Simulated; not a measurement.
## HfC: response to strain

Base system: HfC in the rock salt structure (space group Fm-3m, No. 225; a = 4.6071 Å; relaxed with 0.1 eV smearing). Axes: x, y, z lie along the cube axes.

Strains are applied to the cell and any free atomic positions relax.

All numbers come from DFT with PBEsol, PAW potentials and a 420 eV plane-wave cutoff, no spin-orbit coupling.

Candidates:
(a) tensor shear ε_xy = +1.43 %
(b) tensor shear ε_xy = +2.00 %
(c) tensor shear ε_xy = +1.14 %

Notes on the quantities. energy relative to the base: free energy F.

Question: Order them by energy relative to the base, lowest first.

Answer: (c) tensor shear ε_xy = +1.14 % (+3.5 meV/atom), (a) tensor shear ε_xy = +1.43 % (+5.4 meV/atom), (b) tensor shear ε_xy = +2.00 % (+11 meV/atom)

Whether these cells are dynamically stable was not tested. The final runs are not spin-polarised.
